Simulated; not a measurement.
Antifluorite K2S was calculated with r²SCAN-D4 (plane waves, PAW).

Settings: plane-wave cutoff 560 eV, 8×8×8 k mesh, Fermi–Dirac smearing 0.01 eV, scalar-relativistic PAW data made under PBE.

Computed at the level's own relaxed cell.

```yaml
crystal:
  lattice:
    - [0.00000, 3.69109, 3.69109]
    - [3.69109, 0.00000, 3.69109]
    - [3.69109, 3.69109, 0.00000]
  atoms:
    - { symbol: K, position: [0.25000, 0.25000, 0.25000] }
    - { symbol: K, position: [0.75000, 0.75000, 0.75000] }
    - { symbol: S, position: [0.00000, 0.00000, 0.00000] }
```

Task: List the 11 lowest band energies at Γ above −25 eV (eV, relative to the valence band maximum), grouping those that round alike.

Result: At Γ: -13.19 (×3), -12.95 (×3), -10.05, -0.21 (×3), 2.78.

The program is a first-principles code.
